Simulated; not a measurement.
Short convergence ladders for TiSe₂ (P-3m1, 3 atoms in the cell)

```yaml
crystal:
  lattice:
    - [1.76469, -3.05653, 0.00000]
    - [1.76469, 3.05653, 0.00000]
    - [0.00000, 0.00000, 5.99197]
  atoms:
    - { symbol: Ti, position: [0.00000, 0.00000, 0.00000] }
    - { symbol: Se, position: [0.33333, 0.66667, 0.25500] }
    - { symbol: Se, position: [0.66667, 0.33333, 0.74500] }
```

Base method: PBE (plane waves, PAW).

Base settings: basis.ecutwfc = 420 eV; kpoints.mp_grid.grid = 11 11 6; hamiltonian.xc = pbe; hamiltonian.pseudopotentials = {kind: paw} (the program's default PAW files); scf.occupations.method = fermi_dirac; scf.occupations.width = 0.1 eV.

Core times come from one kind of shared machine, to one figure; runs under 30 s give none.

**Zone-centre phonons against the mesh**

In this ladder: phonons.method = dfpt.

Frequencies are those of the unrelaxed cell, without the LO-TO term of polar crystals.

Only quantities that move along the ladder and can be compared are tabulated.

| kpoints.mp_grid.grid | highest zone-centre frequency (cm⁻¹) | lowest optical frequency (cm⁻¹) | core time / last (rough) |
|---|---|---|---|
| 3 3 2 | 275.2 | 90.3 | – |
| 4 4 2 | 297.3 | 140.8 | – |
| 5 5 3 | 296.0 | 139.9 | – |
| 7 7 4 | 302.5 | 139.7 | 0.05 |
| 10 10 6 | 300.8 | 139.9 | 0.1 |
| 16 16 8 | 299.0 | 139.8 | 1 |

Coarsest kpoints.mp_grid.grid that holds the lowest optical frequency within 10 cm⁻¹ of the last step, with all finer ones: 4 4 2; the step before is off by 49 cm⁻¹.

Coarsest kpoints.mp_grid.grid that holds the highest zone-centre frequency within 10 cm⁻¹ of the last step, with all finer ones: 4 4 2; the step before is off by 24 cm⁻¹.

**The size of a vacancy's supercell**

On TiSe₂ (P-3m1, 6 atoms in the cell), and larger cells.

Steps: 2 x 1 x 1 supercell, one Se atom taken out, nothing relaxed; 2 x 2 x 1 supercell, one Se atom taken out, nothing relaxed; and so on, with the mesh thinned in proportion.

Only quantities that move along the ladder and can be compared are tabulated.

| atoms | energy of the cell with the vacancy less the whole one (holds the removed atom on the program's zero: only its change counts) (eV) | core time / last (rough) |
|---|---|---|
| 6 | 5471.822 | 0.8 |
| 12 | 5471.635 | 0.5 |
| 24 | 5471.615 | 1 |

Smallest size that holds the energy of the cell with the vacancy less the whole one (holds the removed atom on the program's zero: only its change counts) within 0.1 eV of the last step, with all finer ones: 12; the step before is off by 0.21 eV.

On the base run: the starting cell has typed, rounded lattice constants, without a prior relaxation at this level. Its lattice was rescaled by up to half a per cent. Spin polarisation is off, so a magnetic state, if there is one, cannot be reached.

Left out of this page: 1 run of the series stopped by limits of time or memory.

Keys are those of the program.
